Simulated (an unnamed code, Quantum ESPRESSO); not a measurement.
## HgF (I4/mmm, 4 atoms in the cell) computed with different codes at matched settings

Self-consistent single point, at a second geometry (lattice scaled by 0.98). First geometry:

```
HgF
1.0
   -1.79874     1.79874     5.42997
    1.79874    -1.79874     5.42997
    1.79874     1.79874    -5.42997
Hg F
2 2
Cartesian
  0.00000   0.00000   9.60583
  0.00000   0.00000   1.25411
  0.00000   0.00000   7.47326
  0.00000   0.00000   3.38667
```

Shared settings, as the unnamed code writes them: kpoints.mp_grid.grid = 9 9 9; scf.occupations.method = fixed. Potentials and cutoffs stand in the table.

| code | model | ΔF from the first geometry (meV/atom) | pressure (GPa) | largest force (eV/Å) | gap on the mesh (eV) | cutoff |
|---|---|---|---|---|---|---|
| unnamed code | PBEsol, PAW files made with PBE | 33.0 | 8.03 | 0.387 | 1.720 | default |
| Quantum ESPRESSO | PBEsol, GBRV 1.5 ultrasoft (PBESOL) pseudopotentials | 33.6 | 8.17 | 0.390 | 1.757 | 40 Ry |

Size of the force on each atom (eV/Å): Sizes of forces hide their directions.

| code | Hg1 | Hg2 | F3 | F4 |
|---|---|---|---|---|
| unnamed code | 0.008 | 0.008 | 0.387 | 0.387 |
| Quantum ESPRESSO | 0.046 | 0.046 | 0.390 | 0.390 |

Gaps are read on the mesh.

On the unnamed code's run: spin-orbit coupling is off.

The spread over the programs that give each value: ΔF from the first geometry within 0.6 meV/atom; pressure within 0.14 GPa; largest force within 0.003 eV/Å; gap on the mesh within 0.037 eV.

The unnamed code's pressure is given at a fixed set of plane waves, as the other plane-wave codes print theirs; with its correction for the finite basis it is 8.30 GPa (the shift of 0.27 GPa shows how far the cutoff is from converged).

The starting cell comes from a database of computed structures (which also holds hypothetical and non-ambient phases and stackings), without a prior relaxation at this level. Its lattice was rescaled by a random factor within 2.5 % of one. For this run, on top of that: lattice scaled by 0.98.

Keys are those of the unnamed code.
